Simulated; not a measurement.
## BaTiO3: carrier doping

Start from BaTiO3 in the cubic perovskite structure (space group Pm-3m, No. 221; a = 4.019 Å).

Carriers are added at fixed cell with a uniform background; the Fermi–Dirac width is that of 300 K.

Level of theory: PBE (plane waves to 420 eV, PAW, spin-orbit coupling left out).

Notes on the quantities. Fermi level from band edge: Fermi level relative to the doped band's edge (positive inside the band; to 0.05 eV).

```json
[
 {"change": "undoped", "Fermi level from band edge": "–", "gap between the host's bands": "1.78 eV", "gap character": "indirect, R → Γ"},
 {"change": "electrons 2.0×10^21 cm⁻³", "Fermi level from band edge": "___", "gap between the host's bands": "___", "gap character": "indirect, R → Γ"},
 {"change": "electrons 7.0×10^21 cm⁻³", "Fermi level from band edge": "+0.50 eV", "gap between the host's bands": "2.35 eV", "gap character": "indirect, R → Γ"},
 {"change": "electrons 1.0×10^22 cm⁻³", "Fermi level from band edge": "+0.60 eV", "gap between the host's bands": "2.59 eV", "gap character": "indirect, R → Γ"},
 {"change": "electrons 2.0×10^22 cm⁻³", "Fermi level from band edge": "+1.05 eV", "gap between the host's bands": "3.26 eV", "gap character": "direct at Γ"},
 {"change": "holes 2.0×10^21 cm⁻³", "Fermi level from band edge": "+0.05 eV", "gap between the host's bands": "1.84 eV", "gap character": "indirect, R → Γ"},
 {"change": "holes 7.0×10^21 cm⁻³", "Fermi level from band edge": "+0.20 eV", "gap between the host's bands": "1.97 eV", "gap character": "indirect, R → Γ"},
 {"change": "holes 1.0×10^22 cm⁻³", "Fermi level from band edge": "+0.25 eV", "gap between the host's bands": "2.04 eV", "gap character": "indirect, R → Γ"},
 {"change": "holes 2.0×10^22 cm⁻³", "Fermi level from band edge": "+0.35 eV", "gap between the host's bands": "2.28 eV", "gap character": "indirect, R → Γ"}
]
```

Complete the table.


- electrons 2.0×10^21 cm⁻³, Fermi level from band edge: +0.20 eV
- electrons 2.0×10^21 cm⁻³, gap between the host's bands: 1.95 eV

Charged cell with a jellium background: band edges are those of the host's band count, energies are not comparable with the neutral cell, and many-body gap narrowing is missing. Stability against distortions was not tested. All final runs are without spin polarisation. Many cubic perovskites are stable only at high temperature; tilts and polar distortions were not tested. This is not the structure that BaTiO3 has at room temperature and ambient pressure.

The program is a code for electronic structure.
